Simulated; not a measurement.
Starting structure for the (001) surface of zinc-blende AlAs, (2x2) full plane of buckled As dimers (bottom of the slab: anion dimers, one H a dimer).

```yaml
crystal:
  lattice:
    - [8.10148, 0.00000, 0.00000]
    - [0.00000, 8.10148, 0.00000]
    - [0.00000, 0.00000, 29.00000]
  atoms:
    - { symbol: As, position: [0.00000, 0.09577, 0.33126] }
    - { symbol: As, position: [0.00000, 0.40423, 0.33126] }
    - { symbol: As, position: [0.50000, 0.09577, 0.33126] }
    - { symbol: As, position: [0.50000, 0.40423, 0.33126] }
    - { symbol: Al, position: [0.25000, 0.00000, 0.37366] }
    - { symbol: Al, position: [0.25000, 0.50000, 0.37366] }
    - { symbol: Al, position: [0.75000, 0.00000, 0.37366] }
    - { symbol: Al, position: [0.75000, 0.50000, 0.37366] }
    - { symbol: As, position: [0.25000, 0.25000, 0.42305] }
    - { symbol: As, position: [0.25000, 0.75000, 0.42305] }
    - { symbol: As, position: [0.75000, 0.25000, 0.42305] }
    - { symbol: As, position: [0.75000, 0.75000, 0.42305] }
    - { symbol: Al, position: [0.00000, 0.25000, 0.47243] }
    - { symbol: Al, position: [0.00000, 0.75000, 0.47243] }
    - { symbol: Al, position: [0.50000, 0.25000, 0.47243] }
    - { symbol: Al, position: [0.50000, 0.75000, 0.47243] }
    - { symbol: As, position: [0.00000, 0.00000, 0.52182] }
    - { symbol: As, position: [0.00000, 0.50000, 0.52182] }
    - { symbol: As, position: [0.50000, 0.00000, 0.52182] }
    - { symbol: As, position: [0.50000, 0.50000, 0.52182] }
    - { symbol: Al, position: [0.25000, 0.00000, 0.57120] }
    - { symbol: Al, position: [0.25000, 0.50000, 0.57120] }
    - { symbol: Al, position: [0.75000, 0.00000, 0.57120] }
    - { symbol: Al, position: [0.75000, 0.50000, 0.57120] }
    - { symbol: As, position: [0.25000, 0.25000, 0.62059] }
    - { symbol: As, position: [0.25000, 0.75000, 0.62059] }
    - { symbol: As, position: [0.75000, 0.25000, 0.62059] }
    - { symbol: As, position: [0.75000, 0.75000, 0.62059] }
    - { symbol: Al, position: [0.00000, 0.25000, 0.66997] }
    - { symbol: Al, position: [0.00000, 0.75000, 0.66997] }
    - { symbol: Al, position: [0.50000, 0.25000, 0.66997] }
    - { symbol: Al, position: [0.50000, 0.75000, 0.66997] }
    - { symbol: As, position: [0.09577, 0.00000, 0.71930] }
    - { symbol: As, position: [0.09577, 0.50000, 0.71103] }
    - { symbol: As, position: [0.40423, 0.00000, 0.71103] }
    - { symbol: As, position: [0.40423, 0.50000, 0.71930] }
    - { symbol: H, position: [0.00000, 0.02837, 0.28070] }
    - { symbol: H, position: [0.50000, 0.02837, 0.28070] }
```

Method: PBE (plane waves to 420 eV, PAW).

Set-up: 38 atoms, 12.7 Å thick at the start with caps and adatoms (thin: gaps and levels are the slab's own); mesh 3x3x1; 0.025 eV smearing; dipole correction on; 8 atoms held, the rest relaxed; no symmetry held; no spin, no spin-orbit, no U. Held atoms (counted from 1): 9, 10, 11, 12, 13, 14, 15, 16.

### Question
Which atoms move most when this structure relaxes, how far, and what energy is gained?

### Answer
The energy falls by 1.83 eV, which includes the relaxation of the H-capped bottom face. Both top dimers lose their starting tilt and lie flat, with As34–As36 ending 0.7 Å above As33–As35. It is one candidate, not shown to be the stable structure of the face. Moves over a fifth of the largest (Å, atoms counted from 1):

```csv
atom,Δx,Δy,Δz
As33,0.09,0.00,-0.48
As34,-0.02,-0.01,0.43
As4,0.00,0.15,-0.32
As2,0.00,0.15,-0.32
Al29,0.23,0.23,-0.01
Al30,0.23,-0.23,0.01
Al31,-0.23,0.23,-0.01
Al32,-0.23,-0.23,0.01
As25,0.00,0.05,-0.27
As28,0.00,-0.02,0.27
As35,-0.09,0.00,-0.24
As26,0.00,-0.04,-0.25
As27,0.00,0.02,0.24
Al22,0.00,0.01,-0.23
As36,0.02,-0.01,0.19
H37,0.02,0.19,0.00
H38,-0.02,0.19,0.00
Al23,0.00,-0.01,0.18
Al6,0.00,-0.13,-0.11
Al8,0.00,-0.13,-0.09
Al24,0.00,0.02,0.15
Al21,0.00,-0.01,-0.13
As1,0.00,0.12,-0.02
As3,0.00,0.12,-0.02
As18,-0.09,0.00,-0.03
```

Path of the relaxation:

```
step  E − E_final (eV)
----  ----------------
1                1.829
3                0.218
5                0.191
7                0.179
8                0.112
10               0.055
12               0.019
14               0.000
```
